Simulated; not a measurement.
**A computed series for MoS2: response to strain**

The parent structure is MoS2 in the 3R-MoS2 type structure (space group R3m, No. 160; layered, stacked along the Cartesian z axis).

```
MoS2
1.0
    1.57655     0.91022     5.99710
   -1.57655     0.91022     5.99710
    0.00000    -1.82045     5.99710
Mo S
1 2
Direct
  0.00002   0.00002   0.00002
  0.75355   0.75355   0.75355
  0.57974   0.57974   0.57974
```

Cartesian axes are those of the cell as printed.

Strains are applied to the cell and any free atomic positions relax; under biaxial strain the out-of-plane vector relaxes too; under stress the whole cell relaxes.

Levels (PAW): PBE-D3(BJ) (420 eV, no spin-orbit coupling); PBEsol-D3(BJ) (420 eV, no spin-orbit coupling).

The base cell above is that of PBE-D3(BJ); each level relaxes its own structures.

Notes on the quantities. energy relative to the base: free energy F.

```csv
case,"energy relative to the base, PBE-D3(BJ)","energy relative to the base, PBEsol-D3(BJ)"
"biaxial strain −4.68 %, plane normal [001], relaxed out of plane",+73 meV/atom,+75 meV/atom
"biaxial strain −3.39 %, plane normal [001], relaxed out of plane",+37 meV/atom,+38 meV/atom
"biaxial strain −3.27 %, plane normal [001], relaxed out of plane",+35 meV/atom,+36 meV/atom
isotropic strain −4.11 %,+73 meV/atom,+82 meV/atom
isotropic strain +4.45 %,+65 meV/atom,+71 meV/atom
uniaxial strain ε_xx = +1.05 %,+1.3 meV/atom,+1.4 meV/atom
uniaxial strain ε_yy = +5.69 %,+36 meV/atom,+38 meV/atom
uniaxial strain ε_zz = −0.23 %,0.0 meV/atom,0.0 meV/atom
uniaxial strain ε_zz = −0.20 %,0.0 meV/atom,0.0 meV/atom
uniaxial strain ε_zz = +5.87 %,+7.4 meV/atom,+11 meV/atom
"strain tensor (xx, yy, zz, yz, xz, xy) = (+0.14, −0.29, +0.18, +0.16, −0.78, +1.50) %",+4.5 meV/atom,+4.7 meV/atom
"uniaxial stress, 3 GPa tension along x",+2.4 meV/atom,+2.1 meV/atom
```

The two levels differ by at most about 9.4 meV/atom. Near ties aside, they put the cases in the same order.

Beyond what the load breaks, stability against distortions was not tested. All final runs are without spin polarisation.
